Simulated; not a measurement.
**Na2S: band gap against strain**

Na2S (antifluorite, Fm-3m, 23.611 Å³/atom at rest, cube axes along x, y and z) under an equal strain ε along all three axes. PBE in a plane-wave DFT program (PAW, default set), 420 eV, 9×9×9 Γ-centred mesh, Fermi-Dirac smearing 0.05 eV; ions are relaxed within the symmetry of each cell. Gaps are the smallest over the k-mesh and a band path, without spin-orbit coupling; in all rows the valence edge lies at Γ and the conduction edge at Γ.

Here s stands for strain and Eg for gap.

```csv
strain (%),gap (eV)
-1.50,2.598
-1.00,2.547
-0.50,2.496
0.00,2.447
0.50,2.399
1.00,2.352
1.50,2.305
3.00,?
```

**Question.** Fit Eg against s with a straight line, and predict the withheld value at s = 3.00.

**Answer.** Means: s 0, Eg 2.4491. About the means, the sum of products is -0.68300 and the sum of squares of s is 7.0000; the slope is their ratio. Least squares gives Eg = 2.4491 - 0.09757·s. Residuals (row less fit): 0.0025, 0.0003, -0.0019, -0.0021, -0.0013, 0.0005, 0.0023; standard error 0.0021 (degrees of freedom: 5). Over these rows the gap moves by -9.8 ± 0.08 eV per unit strain, or -3.3 eV per unit of ln V. At the withheld row, Eg = 2.4491 - 0.09757 × 3.0 = 2.1564 eV. The calculation gives 2.172 eV, 0.0156 eV above the prediction (3.7 % of the range of Eg over all eight rows, the withheld one included). The row lies outside the fitted rows, so this is an extrapolation. From the scatter of the fitted rows alone, a prediction at this place has a standard error of 0.0032 eV, so the miss is 4.9 times that.

One order more, fitted to all 13 runs of the series, follows each within 0.001, so the miss is the next term of a smooth law. Other structures, which can take over under pressure, weren't tried. Rows are the converged runs of the series near zero and its far end; series whose fitted rows scatter by over a few per cent of the range, as at a crossing or softening among them, aren't shown in this form. Most that stay on the fit to the last digits aren't either.
